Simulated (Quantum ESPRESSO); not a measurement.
## Relaxation of the atoms of the (101) slab of Pt (cut from a parent of space group no. 225; 12 atoms in the cell) at several settings

```
CELL_PARAMETERS angstrom
      3.95853     0.00000     0.00000
      0.00000     5.59820     0.00000
      0.00000     0.00000    20.97060
ATOMIC_POSITIONS crystal
  Pt 0.00000 0.45833 0.40028
  Pt 0.50000 0.20833 0.33380
  Pt 0.00000 0.95833 0.40028
  Pt 0.50000 0.70833 0.33380
  Pt 0.00000 0.95833 0.53324
  Pt 0.50000 0.70833 0.46676
  Pt 0.00000 0.45833 0.53324
  Pt 0.50000 0.20833 0.46676
  Pt 0.00000 0.45833 0.66620
  Pt 0.50000 0.20833 0.59972
  Pt 0.00000 0.95833 0.66620
  Pt 0.50000 0.70833 0.59972
```

Base: PBE, PSlibrary PAW (PBE) pseudopotentials run with Quantum ESPRESSO. Its settings: ecutwfc = 45 Ry; ecutrho = 450 Ry; occupations = smearing; smearing = fd; degauss = 0.0036749 Ry; mixing_mode = local-TF; potentials = {Pt: Pt.pbe-n-kjpaw_psl.1.0.0.UPF}; K_POINTS = automatic 5 3 1 0 0 0; conv_thr = 1e-09 Ry; mixing_beta = 0.4.

Each line gives the change from the base single point and the result:

- atoms moved at random; calculation: scf → relax; tprnfor: true → default; tstress: true → default; conv_thr: 1e-09 Ry → 7.3e-05 Ry; forc_conv_thr: default → 0.0012 Ry/bohr: largest force (vector length) 0.028 eV/Å; relaxation steps 10; free energy against the base single point -21.7 meV/atom.
- atoms moved at random; calculation: scf → relax; tprnfor: true → default; tstress: true → default; forc_conv_thr: default → 0.00019 Ry/bohr: largest force (vector length) 0.004 eV/Å; relaxation steps 18; free energy against the base single point -21.8 meV/atom.

The starting cell comes from a database of computed structures (which also holds hypothetical and non-ambient phases and stackings), without a prior relaxation at this level. The slab is cut from that crystal, and its faces are unrelaxed in the base single point only. They are unreconstructed, and the cell is too small for the missing-row reconstruction of the real surface. Its lattice was rescaled in the plane by a random factor within 2.5 % of one. Spin polarisation is off. Without a gap this mesh is coarse (it stands for a supercell whose shortest in-plane vector is 17 Å).
